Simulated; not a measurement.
**Point defects in ZrO2**

The parent structure is an 18-atom supercell of ZrO$_{2}$ in the fluorite structure (space group Fm-3m, No. 225; a = 5.116 Å) at its relaxed geometry.

One neutral defect a cell, atoms relaxed at fixed cell.

All numbers come from DFT with PBE, PAW potentials and a 420 eV plane-wave cutoff, scalar-relativistic without spin-orbit coupling.

```json
[
 {"case": "perfect supercell", "gap of the supercell": "3.32 eV", "pressure": "0.0 GPa", "largest displacement of a host atom from its site in the perfect cell": "–", "total moment of the cell": "–"},
 {"case": "Al on a Zr site", "gap of the supercell": "0.37 eV", "pressure": "(withheld)", "largest displacement of a host atom from its site in the perfect cell": "0.80 Å", "total moment of the cell": "(withheld)"},
 {"case": "Ca on a Zr site (arrangement A)", "gap of the supercell": "zero", "pressure": "7.6 GPa", "largest displacement of a host atom from its site in the perfect cell": "0.13 Å", "total moment of the cell": "0.0 μB"},
 {"case": "Ca on a Zr site, symmetric start (arrangement B)", "gap of the supercell": "zero", "pressure": "7.6 GPa", "largest displacement of a host atom from its site in the perfect cell": "0.13 Å", "total moment of the cell": "0.0 μB"}
]
```

### Question
What belongs in the blanks?

### Answer

- Al on a Zr site, pressure: 4.4 GPa
- Al on a Zr site, total moment of the cell: 1.0 μB

Other magnetic orders, which the real material may have, were not ruled out. In so small a cell the defect repeats every few ångströms: this is an ordered compound, not a dilute defect. A case with no gap was solved on a k-mesh chosen for an insulator, which is coarse for it. Defects with a symmetric start kept the site's symmetry and may sit on a saddle; the others started slightly shaken. Starting moments died away, wholly or in part, for Al on a Zr site and Ca on a Zr site; another magnetic solution may exist. This is not the structure that ZrO2 has at room temperature and ambient pressure.
